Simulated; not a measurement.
Functionals compared on the clean (100) surface of rock-salt TiC in a 2x2 cell (cut with top plane C + Ti), in the program (plane waves, PAW). The structure was relaxed with PBE; the other rows are single points on it. Cutoff 420 eV (500 eV for r2SCAN).

Host crystal: rock-salt TiC, a metal or without a clear band gap (PBE).

Model: 32-atom slab, 6.6 Å thick at the start (thin: gaps and levels are the slab's own), 5x5x1 mesh, Fermi-Dirac 0.1 eV, dipole correction, 16 atoms held, the rest relaxed; held to the start's symmetry, so lower structures may exist; no spin, no spin-orbit, no U. These notes are the PBE run's.

```
functional  work function of the top face (eV)  rough cost of the single point
----------  ----------------------------------  ------------------------------
PBE                                       4.45                               –
RPBE                                       ___         roughly 50 core-seconds
r2SCAN                                    4.51   very roughly 100 core-seconds
```

What belongs in the gaps?


- RPBE, work function of the top face (eV): 4.29

The program is an electronic-structure code.
